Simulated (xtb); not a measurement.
xtb 6.7.1, GFN1-xTB: Ni(amdMe)2(tmeda), charge 0, multiplicity 3, 55 atoms. The geometry is a generated start, not checked to be a minimum at this level.

| Quantity | Value |
|---|---|
| method | GFN1-xTB |
| --acc | 1 (default) |
| --etemp (K) | 300 (default) |
| detailed input (--input) | none: ANC optimiser, Lindh (1995) Hessian, microcycle=20, maxdispl=1.0, hlow=0.01 (default) |
| basis functions | 158 |
| valence electrons | 130 |

Charge 0 and multiplicity 3 are set for this test and not shown to be the ground state. GFN-xTB has no spin term: --uhf 2 sets the occupations alone.

The structure is relaxed from this start with --opt LEVEL for the levels crude, sloppy, loose, lax, normal, tight, vtight, extreme, once each. Up to the end of the extreme run atoms move by at most 0.85 Å along an axis.

### Question
What is the loosest level that ends within 5 meV of the extreme run, and how many cycles does it take?

### Answer
normal: 41 cycles against 72, ending 0.94 meV above.

| level | cycles | energy above the extreme run (meV) | gradient norm (eV/Å) |
|---|---|---|---|
| crude | 4 | 22 | 0.27 |
| sloppy | 6 | 14 | 0.14 |
| loose | 7 | 13 | 0.076 |
| lax | 11 | 11 | 0.056 |
| normal | 41 | 0.94 | 0.044 |
| tight | 59 | 0.072 | 0.011 |
| vtight | 68 | under 0.01 | 0.0020 |
| extreme | 72 | — | 0.0025 |
